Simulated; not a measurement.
An input (PBE, PAW, 420 eV (no spin-orbit coupling)):

Input:
```yaml
crystal:
  lattice:
    - [4.0467137079, 0, 0]
    - [0, 4.0467137079, 0]
    - [0, 0, 4.1366498051]
  atoms:
    - { symbol: Al, position: [0, 0.5, 0.5] }
    - { symbol: Al, position: [0.5, 0.5, 0] }
    - { symbol: Al, position: [0.5, 0, 0.5] }
    - { symbol: Sc, position: [0, 0, 0] }
basis: { ecutwfc: 420, ecutrho_ratio: 4, xc_grid: 2, fft_grid_basis: typed }
kpoints: { mp_grid: { grid: [14, 14, 14] } }
hamiltonian:
  xc: pbe
  dispersion: none
  pseudopotentials: { kind: paw }
scf: { occupations: { method: fermi_dirac, width: 0.1 } }
relax: { f_tol: 0.005, max_steps: 50, cell: { stress_tol: 0.01, fix: [a, b, gamma] } }
output: { forces: true, stress: true }
checkpoint: { write: state.ck, write_every: 1000 }
```

Problem. Which symmetry and how many k-points will the program report, and about how many plane waves at Γ?

Solution. Space group P4/mmm (ITA 123) with 16 operations, k-points 288 of 2744, and 1341 plane waves at Γ.

Problem. And the final pressure?

Solution. 2.11 GPa (compression positive).

The cells carry an imposed strain or load. No phonon test of stability was made. All final runs are without spin polarisation. The cell was made from ScAl3 in the Cu3Au type structure (space group Pm-3m, No. 221) by this change: biaxial strain −1.46 %, plane normal [001], relaxed out of plane.
